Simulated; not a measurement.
## H2S on the 1x1 (10-10) surface of wurtzite ZnO (cut with top plane O + Zn), one in a 2x1 cell, started at the site 'hollow O-O-Zn-Zn-Zn'

Host crystal: wurtzite ZnO, with a band gap (PBE, scalar-relativistic without spin-orbit coupling).

Calculation: PBE with D3(BJ) dispersion (plane waves to 420 eV, PAW).

Set-up: 35 atoms, 9.4 Å thick at the start under the adsorbate (thin: gaps and levels are the slab's own); mesh 3x4x1; 0.01 eV smearing; dipole correction on; 16 atoms held, the rest relaxed; no symmetry held; no spin, no spin-orbit, no U. At the end it is bonded to O + Zn. In D3-corrected PBE it is, or lies within 0.03 eV of, the lowest of the starts that converged.

```yaml
energy of the end state, in which the adsorbate came apart, against H2S(g): -1.80 eV
change_of_the_step_from_the_bottom_to_the_top_vacuum_level_against_the_clean_slab: 0.78 eV
energy_released_by_relaxation: 2.01 eV
height of the binding atom over the mean of the host atoms within 0.3 Å of the top one: 2.113 Å
largest_move_of_a_host_atom: 0.55 Å
note: in the relaxation the adsorbate left its starting site by 2.7 Å
cost: roughly 60 core-minutes
```

A negative adsorption energy means that the adsorbate is more stable on the surface than in its reference.
